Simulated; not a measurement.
Consider a (10-10) superlattice of 1 layers of BN and 9 of BeO (both in the wurtzite type), in-plane lattice that of BeO; the cell holds B2N2Be18O18 (BN held in this type, which need not be the stable form).

Calculation: PBE (plane waves to 420 eV, PAW). Scalar-relativistic, without spin–orbit coupling; PBE gaps are too small against experiment. Its k-point mesh 9×6×1, Fermi–Dirac width 0.01 eV.

### Question
Predict its period and gap.

### Answer
- period = 23.35 Å
- in-plane lattice vector = 2.712 Å
- strain of bulk BN held on this lattice, in plane and along the normal = +6.16 and +4.26 %, then -1.03 %
- PBE gap of the superlattice over the mesh and listed points off it = 6.31 eV
